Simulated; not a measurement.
Step 8 of the relaxation of C on the In site in bixbyite In2O3, charge +1: positions (Å) and forces (eV/Å). All values below come from PBE, PAW (plane waves to 420 eV). 2×2×2 Γ-centred k-points, no spin polarisation. The relaxation began from host sites, with small random moves.

```
80
Lattice="10.2897 0.0000 0.0000 0.0000 10.2897 0.0000 0.0000 0.0000 10.2897" Properties=species:S:1:pos:R:3:forces:R:3 pbc="T T T"
C      0.5170     2.9761     5.4791   -2.3784   -0.5662    3.8235
In     0.0002     2.5661     9.9131    0.0215   -0.0078   -0.0224
In    -0.0233     7.7373     0.3780    0.0071    0.0910    0.0674
In    -0.0139     7.6965     5.4740   -0.0166    0.0854    0.0333
In     0.2801    -0.0639     7.7351    0.1008   -0.0937    0.0770
In     0.2138     5.1171     2.5622    0.0645    0.2878   -0.4417
In     2.5526     0.3887     5.0558   -0.3491   -0.0542   -0.1421
In     2.4945     2.4828     2.5678    0.0809   -0.4244   -0.4680
In     2.6305     2.6299     7.7373    0.1145   -0.2230    0.1625
In     2.6019     4.8210     0.0396   -0.0387    0.0471    0.0536
In     2.5766     5.5211     5.2048    0.3329    0.3669    0.1431
In     2.5654     7.6918     2.5686   -0.0337    0.0752   -0.0148
In     2.5926     7.7589     7.7356   -0.0007    0.0527   -0.0363
In     2.5488     9.9430    -0.0053   -0.0545    0.0123    0.0565
In     4.7913    -0.0249     2.5497   -0.0258    0.0118    0.0328
In     4.8537     5.1538     7.7144   -0.0324    0.0303    0.0111
In     5.1545     2.5586     0.3655    0.0301   -0.0049    0.0592
In     5.1697     2.5692     5.4572   -0.0997   -0.0793   -0.0957
In     5.1582     7.7074     4.8009   -0.0377    0.0530   -0.0741
In     5.1495     7.7188     9.9537   -0.0173    0.0172    0.0085
In     5.4764    -0.0036     7.7126   -0.0735   -0.0278   -0.0407
In     5.5062     5.1273     2.5705   -0.0212   -0.0711   -0.0081
In     7.6956     0.3301     0.0114    0.0617    0.0143    0.0820
In     7.7670     2.5279     2.6059    0.1073   -0.1737    0.0966
In     7.7268     2.5050     7.6636   -0.3032   -0.1270    0.4205
In     7.8090     4.7551     5.0293   -0.1900    0.2333   -0.1768
In     7.7185     5.4673    -0.0201   -0.0299   -0.0557   -0.0013
In     7.6998     7.7172     2.5639    0.0010    0.0805   -0.0354
In     7.7129     7.6878     7.7160   -0.0022    0.0430   -0.0682
In     7.7231     9.9506     5.1027   -0.0833   -0.1116    0.0786
In     9.9395     0.0685     2.6471    0.1346    0.1309    0.1617
In     9.9913     5.1653     7.7066    0.0950    0.2595    0.3220
O      0.9764     1.9307     6.1448    0.5879    0.1825   -0.2592
O      1.1388     3.5694     1.2511   -0.0813    0.0859    0.2504
O      1.1321     6.5710     3.9519    0.0086   -0.2392   -0.0087
O      1.1242     8.7078     9.1001    0.0019   -0.0437   -0.0048
O      1.1461     1.2492     3.6344    0.8426   -0.9898   -0.7981
O      1.2384     4.0179     8.7086    0.0205    0.0520    0.0972
O      1.2359     6.3478     6.7507   -0.0006    0.0464   -0.0094
O      1.2086     9.1873     1.6368   -0.0298   -0.2097   -0.1577
O      1.5710     1.2187     8.9960    0.0001   -0.1012    0.2027
O      1.0968     3.6074     4.6089    1.8989    1.4363   -1.5997
O      1.5576     6.3442     1.1648   -0.0433   -0.0290    0.0037
O      1.5535     9.2121     6.2824   -0.0360   -0.0515    0.0261
O      3.5130     1.1954     1.1114    0.0871    0.0742   -0.1128
O      3.5902     3.9602     6.2579   -0.0417    0.0828   -0.1140
O      3.5633     6.3609     9.1579    0.0212    0.0103    0.0020
O      3.5267     9.0680     4.0004    0.1013   -0.1731    0.0116
O      3.8435     1.1625     6.6997    0.1554    0.0189    0.0117
O      3.8946     3.9746     1.6501   -0.0371   -0.0405    0.0165
O      3.9068     6.2349     3.5844   -0.0181   -0.0540    0.0118
O      3.9301     9.1767     8.7036   -0.0162   -0.0006   -0.0110
O      3.9872     1.6078     3.9076    0.2077    0.0656    0.0035
O      4.0419     3.5803     9.0886    0.0958    0.0539    0.0029
O      4.0187     6.7507     6.3795    0.0135    0.0042   -0.0072
O      3.9899     8.6869     1.2025    0.0115   -0.0233   -0.0135
O      6.2769     1.5764     9.0709    0.0142    0.0285   -0.0636
O      6.2795     3.5334     3.9161   -0.0137    0.0681    0.0241
O      6.2659     6.7152     1.2006   -0.0275   -0.0318    0.0191
O      6.2908     8.6947     6.3569    0.0010    0.0323   -0.0465
O      6.3415     1.1248     1.5927   -0.0545    0.0089   -0.0842
O      6.4789     3.9930     6.6901    0.1500   -0.0014   -0.0958
O      6.3675     6.2686     8.6975    0.0181   -0.0305   -0.0252
O      6.3286     9.1348     3.5509   -0.0255   -0.0753   -0.0247
O      6.6821     1.1952     6.2792    0.1080    0.0347    0.0248
O      6.7444     3.9159     1.1073   -0.0629   -0.0031   -0.0510
O      6.7323     6.3446     4.0011   -0.0312   -0.0002    0.0553
O      6.7299     9.0653     9.1501   -0.0099   -0.0222   -0.0072
O      8.6683     1.1695     4.0343   -0.4827   -0.1745   -0.5987
O      8.7267     3.9108     8.9971   -0.0411    0.0342    0.0001
O      8.7362     6.2490     6.2806   -0.0802   -0.0680   -0.0300
O      8.6976     9.0944     1.1575   -0.0266   -0.0058   -0.0162
O      9.0784     1.1289     8.6545   -0.1088    0.0083   -0.0789
O      9.0213     4.0319     3.4528   -0.5176    0.3593   -0.1620
O      9.0425     6.2907     1.5581    0.0075    0.0994   -0.1396
O      9.0664     9.0951     6.7322   -0.0476   -0.0495   -0.0369
O      9.1656     1.5819     1.1499   -0.0180    0.0870   -0.0561
O      9.6886     3.4893     6.0764    0.1370   -0.2127   -0.1815
O      9.1706     6.7136     9.0797   -0.0310    0.0298   -0.0323
O      9.1721     8.6482     3.9328    0.0253   -0.1444    0.0000
```

The cell's energy here lies 0.94 eV above the relaxed end, reached after 15 steps.
